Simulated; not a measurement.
The cell is built on a prototype and need not be the phase stable at ambient conditions.

By PBEsol, the system below comes out a metal.

Without scattering a metal conducts by its projected Fermi surface.

```xyz
1
Lattice="2.3155 0.0000 0.0000 0.0000 3.2747 0.0000 0.0000 1.6373 1.6373" Properties=species:S:1:pos:R:3 pbc="T T T"
Cr     0.0000     0.0000     0.0000
```

Space group of this cell: Pm-3m, simple cubic. The cell was relaxed by PBE-D3(BJ); by PBEsol its mean pressure is -2.0 GPa.

Signs of the converged moments (0: under 0.4 μB), in the order of the atoms: 0.

The current flows along the normal of the first two printed cell vectors. No spin-orbit coupling; the value is a mean over 0.1 eV about the Fermi level. The run is spin-polarised; it started from a ferromagnetic moment, which vanished, so the value is for a non-magnetic state. Antiferromagnetic orders were not tried.

### Question
Compute, with PBEsol, the ballistic conductance per area.

### Answer
2.4 × 10¹⁵ S/m² for both spins.
